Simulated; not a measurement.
## Pulling apart anatase TiO2 on a (101) plane

A periodic column of 24 atoms of anatase TiO2 on a (101) plane, 14.1 Å high with a cross-section of 19.79 Å², is opened rigidly by δ between two planes (O and O) that lie 1.19 Å apart in the crystal; no atom relaxes. E is the energy per area over the closed crystal. It reaches 2.34 J/m² at δ = 3.5 Å and 2.364 J/m² at 7 Å, which is taken as W, the work of separation into unrelaxed faces. Rose's binding relation, made for metals, has E = W·[1 - (1 + t)·exp(-t)] with t = δ/λ, so each row gives a t, and t should be a line through zero in δ. At large t a small error in W moves t much: 1 % in W is about 0.05 at t = 3. Method: PBE (plane waves to 420 eV, PAW). All rows share a 8×5×2 k mesh and Fermi-Dirac smearing of 0.05 eV (energies taken to zero smearing), without spin polarisation or spin-orbit coupling.

```
δ (Å)     t  E (J/m²)
-----  ----  --------
0.30   0.77     0.425
0.45   1.14     0.746
0.60   1.50     1.046
0.80   1.97     1.383
1.00   2.41     1.642
1.70      ?         ?
```

### Question
Fit t against δ with a straight line, and predict the withheld value at δ = 1.70.

### Answer
With u = δ - 0.63, the rows have u = -0.33000, -0.18000, -0.03000, 0.17000, 0.37000. Means: u 0, t 1.558. About the means, the sum of products is 0.72230 and the sum of squares of u is 0.30800; the slope is their ratio. Least squares gives t = 1.558 + 2.345·u. Residuals (row less fit): -0.014, 0.004, 0.012, 0.013, -0.016; standard error 0.016 (degrees of freedom: 3). The slope gives λ = 0.43 Å, and the line's value at δ = 0 is 0.08, where the relation has zero. The relation's largest opening stress is W/(e·λ) = 2.364/(2.718 × 0.43) × 10 = 20 GPa; the steepest step between computed openings has 21 GPa. At the withheld row, u = 1.07000, so t = 1.558 + 2.345 × 1.07000 = 4.067. The calculation gives 3.81, 0.257 below the prediction (8.5 % of the range of t in the table). The row lies outside the fitted rows, so this is an extrapolation.

 Openings of 0.15, 1.3, 2.2 and 2.8 Å were run too and aren't shown. Only series are tabulated where E rises all the way to W of 0.6 J/m² or more and the shown t lie near a line through zero, so the table doesn't show how often the relation holds.

In energy, the predicted t means E = 2.364 × [1 - (1 + 4.07)·exp(-4.07)] = 2.16 J/m², against 2.11 J/m² from the run.

Each row is one calculation, so residuals can be the form's limits or numerical noise.
